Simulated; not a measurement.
A bare Ti wire along [11-20], 19 atoms a period, stretched and compressed along its axis from its relaxed period of 2.827 Å, atoms relaxed at each length.

Method: PBE (plane waves to 420 eV, PAW). Mesh 1×1×22. No spin polarisation, so a magnetic state wasn't tested. Periodic along z alone, with about 11 Å of vacuum beside it. An idealised model, cut from the bulk lattice. It keeps the symmetry and period of its start, so it need not be a minimum against all distortions. Buckling under compression is shut out by symmetry and the short period. Energies are free energies at a Fermi–Dirac width of 0.05 eV, from the unstrained cell.

```json
[
 {"strain (%)": "-3.0", "energy (meV a period)": "+96", "axial force (nN)": "-3.84"},
 {"strain (%)": "-1.5", "energy (meV a period)": "(withheld)", "axial force (nN)": "(withheld)"},
 {"strain (%)": "0.0", "energy (meV a period)": "0", "axial force (nN)": "+0.01"},
 {"strain (%)": "+1.5", "energy (meV a period)": "+18", "axial force (nN)": "+1.24"},
 {"strain (%)": "+3.0", "energy (meV a period)": "+65", "axial force (nN)": "+2.26"},
 {"strain (%)": "+6.0", "energy (meV a period)": "(withheld)", "axial force (nN)": "(withheld)"}
]
```

Complete the blanks.


- -1.5, energy (meV a period): +22
- -1.5, axial force (nN): -1.78
- +6.0, energy (meV a period): +248
- +6.0, axial force (nN): +4.67
